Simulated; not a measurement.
End structure of Cl on the unreconstructed (0001) surface of Nb2AlC (top plane Al), one in a 1x1 cell, started at the site 'bridge Al-Al (span 3.1 Å)':

```
CELL_PARAMETERS angstrom
      3.11756     0.00000     0.00000
     -1.55878     2.69988     0.00000
      0.00000     0.00000    33.00000
ATOMIC_POSITIONS crystal
  Al 0.33333 0.66667 0.28941
  Nb 0.66667 0.33333 0.35691
  C  0.00000 0.00000 0.39442
  Nb 0.33333 0.66667 0.43186
  Al 0.66733 0.33367 0.50012
  Nb 0.33482 0.66741 0.56838
  C  0.00160 0.00080 0.60635
  Nb 0.66832 0.33416 0.64352
  Al 0.33526 0.66763 0.71094
  Cl 0.00184 0.00092 0.76217
```

Model: 10-atom slab, 13.9 Å thick at the start under the adsorbate, 10x10x1 mesh, Fermi-Dirac 0.1 eV, dipole correction, 4 atoms held, the rest relaxed; held to the start's symmetry, so lower structures may exist; no spin, no spin-orbit, no U, no dispersion correction.

A negative energy means that adsorption releases energy.

Give the adsorption energy against ½ Cl2(g) at the level PBE.

-218 kJ/mol

What is the computed work function of the top face (PBE)?

4.78 eV

Give the shift of the top vacuum level against the same slab when clean at the level PBE.

0.65 eV
